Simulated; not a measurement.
System: interstitial O in MoN (P-6m2) (neutral cell). All values below come from PBE, PAW (plane waves to 420 eV).

Cell of 54 host sites held at the relaxed PBE lattice; a 2×2×2 k-point mesh shifted by half a step along c; Fermi-Dirac width 0.10 eV, spin-restricted; finite-size errors left in. Energies are static. The host's phase is taken as given; its stability against other phases was not computed. Sites that were not tried may lie lower.

Barriers: single points on a 4×4×4 k-point mesh shifted by half a step along c at the bands' geometries.

The step: several atoms move together, O the farthest. Atoms about the jump, Cartesian Å from the middle of the jump, before and after:

```json
[
 {"atom": "O1", "x0": "0.01", "y0": "-0.02", "z0": "-1.35", "x1": "-0.01", "y1": "0.02", "z1": "1.35"},
 {"atom": "Mo2", "x0": "1.62", "y0": "0.97", "z0": "-1.63", "x1": "1.40", "y1": "0.86", "z1": "-1.32"},
 {"atom": "N3", "x0": "-1.47", "y0": "-1.01", "z0": "0.20", "x1": "-1.61", "y1": "-0.77", "z1": "-0.20"},
 {"atom": "Mo4", "x0": "0.01", "y0": "-1.91", "z0": "-1.16", "x1": "-0.03", "y1": "-1.62", "z1": "-1.32"},
 {"atom": "Mo5", "x0": "-1.59", "y0": "0.97", "z0": "-1.63", "x1": "-1.48", "y1": "0.87", "z1": "-1.59"},
 {"atom": "N6", "x0": "0.01", "y0": "1.80", "z0": "0.19", "x1": "-0.13", "y1": "1.80", "z1": "-0.19"},
 {"atom": "N7", "x0": "1.50", "y0": "-1.01", "z0": "0.19", "x1": "1.56", "y1": "-0.89", "z1": "-0.19"},
 {"atom": "Mo8", "x0": "-1.42", "y0": "0.78", "z0": "1.32", "x1": "-1.65", "y1": "0.96", "z1": "1.16"},
 {"atom": "Mo9", "x0": "0.01", "y0": "-1.72", "z0": "1.59", "x1": "0.04", "y1": "-1.86", "z1": "1.63"},
 {"atom": "Mo10", "x0": "1.44", "y0": "0.78", "z0": "1.32", "x1": "1.65", "y1": "0.92", "z1": "1.63"},
 {"atom": "N11", "x0": "-1.57", "y0": "-0.74", "z0": "-3.00", "x1": "-1.42", "y1": "-0.83", "z1": "-2.87"}
]
```

Question: Where do these atoms stand at the saddle point, and how high is it?

Answer: 
| atom | x | y | z |
|---|---|---|---|
| O1 | -0.07 | -0.04 | -0.12 |
| Mo2 | 1.41 | 0.81 | -1.32 |
| N3 | -1.83 | -1.04 | 0.50 |
| Mo4 | 0.21 | -1.69 | -1.44 |
| Mo5 | -1.35 | 1.03 | -1.44 |
| N6 | 0.09 | 2.07 | -0.35 |
| N7 | 1.83 | -0.97 | -0.37 |
| Mo8 | -1.56 | 0.72 | 1.51 |
| Mo9 | -0.16 | -1.71 | 1.51 |
| Mo10 | 1.44 | 0.81 | 1.48 |
| N11 | -1.32 | -0.76 | -2.67 |
It lies 1.41 eV above the start and 1.41 eV above the end. The saddle point's order was not checked.
